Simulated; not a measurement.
**A worked fit of the energy against the mesh, with one run withheld: AlN (R3m, 2 atoms in the cell)**

```xyz
2
Lattice="0.0000 2.2010 2.2010 2.2010 0.0000 2.2010 2.2010 2.2010 0.0000" Properties=species:S:1:pos:R:3 pbc="T T T"
Al     0.0289     0.0289     0.0289
N      1.1005     1.1005     1.1005
```

Level of theory: PBEsol, PAW files made with PBE (plane waves).

Base settings: basis.ecutwfc = 30.9 Ry; kpoints.mp_grid.grid = 10 10 10; hamiltonian.xc = pbesol; hamiltonian.pseudopotentials = {kind: paw} (the program's default PAW files); scf.occupations.method = fermi_dirac; scf.occupations.width = 0.0037 Ry.

The last step of the ladder, which sets the zero, is kpoints.mp_grid.grid = 28 28 28.

The starting cell has typed, rounded lattice constants, without a prior relaxation at this level. Its lattice was rescaled by up to half a per cent. One atom was moved a little off its site on purpose.

The meshes are centred on Γ.

In a gapped crystal the sum over the mesh converges exponentially with the size of the supercell that the mesh stands for: ln(ΔF) = a + b·N.

| kpoints.mp_grid.grid | divisions along the first axis | F less the last step's (meV/atom) | ln of it |
|---|---|---|---|
| 3 3 3 | 3 | 103.06 | 4.635 |
| 4 4 4 | 4 | ? | ? |
| 5 5 5 | 5 | 4.18 | 1.430 |
| 6 6 6 | 6 | 1.00 | 0.000 |
| 7 7 7 | 7 | 0.24 | -1.427 |

Problem. Fit the line to the 4 rows given and predict the withheld one.

Solution. Means: x̄ = 5.2500, ȳ = 1.1595. Σ(x − x̄)(y − ȳ) = -13.28 and Σ(x − x̄)² = 8.750, so b = -1.518 and a = ȳ − b·x̄ = 9.1290; each further division cuts the miss by a factor of 4.6. The largest residual of the fitted rows is 0.11. At x = 4 the line gives 3.057, that is 21.3 meV/atom. The run gave 19.43 meV/atom, a miss of 1.87 meV/atom (10 %). The table is a window of a longer ladder. The rows were chosen because the form fits them, the withheld one included, so this shows the method and is no test of the form.

Left out of this page: 12 runs of the series outside the window shown, repeating another row's setting, or not comparable.

Keys are those of the program.
